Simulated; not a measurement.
A user runs the unnamed code on CaPdF₆ (R-3, 8 atoms in the cell) and asks whether the run is sound. The aim is a self-consistent single point with DFT, PBEsol, plane waves, default PAW files made with PBE.

This input was run:

Unnamed-code input:
```yaml
# CaPdF6
crystal:
  lattice:
    - [2.582025, 1.490733, 4.839016]
    - [-2.582025, 1.490733, 4.839016]
    - [0.000000, -2.981466, 4.839016]
  atoms:
    - { symbol: Ca, position: [0.500000, 0.500000, 0.500000] }
    - { symbol: F, position: [0.249000, 0.636000, 0.905000] }
    - { symbol: F, position: [0.905000, 0.249000, 0.636000] }
    - { symbol: F, position: [0.636000, 0.905000, 0.249000] }
    - { symbol: F, position: [0.751000, 0.364000, 0.095000] }
    - { symbol: F, position: [0.095000, 0.751000, 0.364000] }
    - { symbol: F, position: [0.364000, 0.095000, 0.751000] }
    - { symbol: Pd, position: [0.000000, 0.000000, 0.000000] }
basis:
  ecutwfc: 125.0
kpoints:
  mp_grid: { grid: [5, 5, 5] }
hamiltonian:
  xc: pbesol
  pseudopotentials: { kind: paw }
scf:
  occupations: { method: fermi_dirac, width: 0.1 }
output:
  forces: true
  eigenvalues: true
  stress: true
```

Output (repeated stretches shortened):

```
WARN basis.ecutwfc = 125 eV is below the records' recommended cutoff, and the density's cutoff is lower with it unless basis.ecutrho_ratio is high enough to …
   [... lines left out ...]
Bands: 43, of which v1, the nominal top of the filled ones, is band 35 counted from 1 (34 counted from 0)
Symmetry: 6 space group operations
Space group: R-3 (ITA 148), of the structure as read, at distance tolerance 4.8e-5 Å
k-points: 23 of 125
PAW frozen core: Ca, regenerated for the run's functional, and the local potential with it
PAW frozen core: F, regenerated for the run's functional, and the local potential with it
PAW frozen core: Pd, regenerated for the run's functional, and the local potential with it
Initial density: superposition of atomic densities (neutral atoms: chi_scale 0, normalization atom), corrected by the library's trained network
Initial wavefunctions: pseudopotential atomic-orbital guess
Eigensolver: davidson
Functional: x = pbesol(κ = 0.804, μ = 0.12345679012345678), c = pbesol(β = 0.046)
SCF iter   1: F=—  HF=-13153.255763 eV  |F-HF|=—  |Δ(HF+E_count)|=         —  Δρ=7.20e-1  dr2=2.92e2  ethr=1.77e-3  ⟨swp⟩=6.8  Hψ=4049  notcnv=0  defer=14
all-band conjugate gradients solve this SCF's bands
preconditioner: auto → LDOS
SCF iter   2: F=—  HF=-13021.006146 eV  |F-HF|=—  |Δ(HF+E_count)|=    1.32e2  Δρ=2.40e-1  dr2=4.18e1  ethr=1.77e-3  ⟨swp⟩=4.9  Hψ=2946  notcnv=0  defer=29
   [... lines left out ...]
SCF iter   9: F=—  HF=-13000.785753 eV  |F-HF|=—  |Δ(HF+E_count)|=   5.33e-5  Δρ=2.52e-5  dr2=7.78e-7  ethr=2.18e-7  ⟨swp⟩=2.0  Hψ=1409  notcnv=0  defer=32
SCF iter  10: F=—  HF=-13000.785720 eV  |F-HF|=—  |Δ(HF+E_count)|=   3.34e-5  Δρ=1.25e-5  dr2=9.75e-8  ethr=1.43e-10  ⟨swp⟩=11.9  Hψ=5131  notcnv=0
SCF iter  11: F=-13000.785720 eV  HF=-13000.785720 eV  |F-HF|=8.08e-10  |Δ(HF+E_count)|=   8.67e-8  Δρ=1.61e-6  dr2=1.97e-9  ethr=1.39e-10  ⟨swp⟩=2.0  Hψ=2859  notcnv=0
SCF 1 converged in 11 iterations: F = -13000.785720 eV  dr2 = 1.97e-9
Free energy (F): -13000.785720 eV
Internal energy: -13000.609801 eV  (E = F + TS)
E sigma→0 (E₀):  -13000.697761 eV
Entropy (-TS):   -0.175918 eV (-21.990 meV/atom)
Fermi energy:    3.791864 eV
--- Forces (eV/Å), atoms counted from 1 ---
  atom   1  Ca    -0.00000000     0.00000000    -0.00000000
  atom   2  F     -2.05948528    -1.69794825     1.12195245
  atom   3  F      2.50020896    -0.93459244     1.12195245
  atom   4  F     -0.44072368     2.63254069     1.12195245
  atom   5  F      2.05948528     1.69794825    -1.12195245
  atom   6  F     -2.50020896     0.93459244    -1.12195245
  atom   7  F      0.44072368    -2.63254069    -1.12195245
  atom   8  Pd     0.00000000     0.00000000     0.00000000
--- Stress (GPa, compression-positive) ---
      -12.653666       0.000000      -0.000000
       -0.000000     -12.653666      -0.000000
       -0.000000      -0.000000      -4.381231
  P = ⅓ Tr σ = -9.8962 GPa (-98.962 kbar)
  The stress holds the Pulay correction. Without it, at fixed plane waves, as pw.x and ABINIT print it: P = -1324.2066 GPa
```

### Question
Is this run sound? If not, what is wrong?

### Answer
The run is not sound. The fault is a basis or grid far too coarse for these potentials. The error of an incomplete plane-wave basis or grid does not cancel at such settings. To fix it, restore the cutoff that the potentials need and check convergence. The run converged in 11 iterations without an error; against the sound input the free energy goes up by 63.0 eV/atom, the pressure goes from 5.56 to -9.90 GPa, the largest force goes from 0.556 to 2.895 eV/Å and no clean gap remains on the mesh (levels overlap or are partly filled), against 2.34 eV before. At a fixed set of plane waves, without the program's Pulay estimate, the pressure is -1324.21 GPa against 4.84 GPa.

An input that runs soundly differs in these lines (not the only fix; some lines may just follow from the change or write a value another way):
```diff
-basis:
-  ecutwfc: 125.0
```

With that input, the run converged in 7 iterations: free energy E − TS (on the zero of these files) -13504.5259 eV; gap on the k-point mesh 2.34 eV; pressure 5.56 GPa; largest force (vector length) 0.556 eV/Å (DFT, PBEsol, plane waves, default PAW files made with PBE).

On the sound input: the starting cell comes from a database of published, mostly measured structures (it also holds non-ambient and calculated ones), without a prior relaxation at this level. Its lattice was rescaled by a random factor within 2.5 % of one. With a pressure of about 6 GPa the cell is away from its equilibrium volume at this level. The unnamed code's pressure includes its estimate of the finite-basis (Pulay) stress. Without the estimate this run gives 4.84 GPa.
